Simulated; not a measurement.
We consider antifluorite K2O, described by LDA (plane waves, PAW).

Settings: plane-wave cutoff 520 eV, 10×10×10 k mesh, Fermi–Dirac smearing 0.01 eV, scalar-relativistic PAW data made under PBE.

Computed points:

```json
[
 {"V (Å³/atom)": "18.510", "E − E_lowest (meV/atom)": "9.41"},
 {"V (Å³/atom)": "18.904", "E − E_lowest (meV/atom)": "4.02"},
 {"V (Å³/atom)": "19.298", "E − E_lowest (meV/atom)": "0.97"},
 {"V (Å³/atom)": "19.692", "E − E_lowest (meV/atom)": "0.00"},
 {"V (Å³/atom)": "20.086", "E − E_lowest (meV/atom)": "0.90"},
 {"V (Å³/atom)": "20.480", "E − E_lowest (meV/atom)": "3.48"},
 {"V (Å³/atom)": "20.873", "E − E_lowest (meV/atom)": "7.55"}
]
```

**Question.** Fit the third-order Birch–Murnaghan equation and give B0 and B′.

**Answer.** V0 = 19.692 Å³/atom, B0 = 38.0 GPa, B′ = 4.5 (fit to the energies at full precision).

Measured, for comparison: equilibrium volume per atom 22.26 Å³/atom (temperature not stated, no zero-point or thermal correction; as tabulated in Syrotyuk et al. (2015), arXiv:1510.06546). Computed (rounded) less measured: equilibrium volume per atom -11.5 %.

Static lattice: no zero-point or thermal effects.
